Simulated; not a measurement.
A bare Fe wire along [110], 15 atoms a period, relaxed period 3.848 Å, atoms relaxed at each strain.

```tsv
strain	energy (meV a period)	axial force (nN)
-0.015	+7.6	-0.42
+0.015	+9.3	+0.51
```

Calculation: PBE (plane waves to 420 eV, PAW). Mesh 1×1×16. Collinear spin, started with parallel moments, and moments remain. Isolated but for its images some 11 Å away. An idealised model, cut from the bulk lattice. Symmetry and one short period hold its shape; lower forms weren't sought. No Hubbard term is applied. Fermi–Dirac width 0.05 eV. Buckling under compression is shut out by symmetry and the short period. Energies are free energies at a Fermi–Dirac width of 0.05 eV, from the unstrained cell.

Largest distance between nuclei across the axis 6.8 Å.

**Question.** Work out the axial stiffness dF/dε in two ways, and what it means for a modulus.

**Answer.** From the forces: (+0.51 − (-0.42))/0.030 = 31.0 nN. From the energies: (E₊ + E₋)/(ε² c) = 0.0169 eV/(0.015² × 3.848 Å) = 19.52 eV/Å = 31.3 nN. The two agree to within 2 %. A modulus needs an area, which is a convention at this size: a disc as wide as the nuclei (6.8 Å) gives 85 GPa, one 2.5 Å wider 46 GPa.
